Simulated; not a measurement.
Functionals compared on the (101) surface of NbP in its 1x1 cell (cut with top plane Nb, bottom plane Nb), outermost plane spacing 0.54 Å in the ideal cut (one of several cuts of this face), in the program (plane waves, PAW). The structure was relaxed with PBE; the other rows are single points on it, each with its references at the same level. Cutoff 420 eV (500 eV for r2SCAN). The surface energy is the mean of two unlike faces.

Model: 16-atom slab, Nb8P8, 12.0 Å thick at the start, 12x7x1 mesh, Fermi-Dirac 0.1 eV, dipole correction, all atoms relaxed; held to the part of the start's symmetry that mesh and held atoms allow; no spin, no spin-orbit, no U. These notes are the PBE run's.

```csv
functional,surface energy (J/m²),work function of the top face (eV),rough cost of the single point
PBE,2.85,3.70,–
LDA,(withheld),(withheld),very roughly 3 core-minutes
PBEsol,3.14,3.77,very roughly 4 core-minutes
RPBE,2.66,3.55,around 5 core-minutes (rough)
r2SCAN,3.00,3.67,about 8 core-minutes (a rough figure)
```

Problem. Complete the blanks.

Solution. 
- LDA, surface energy (J/m²): 3.23
- LDA, work function of the top face (eV): 4.00

The program is a quantum-chemistry and plane-wave code.
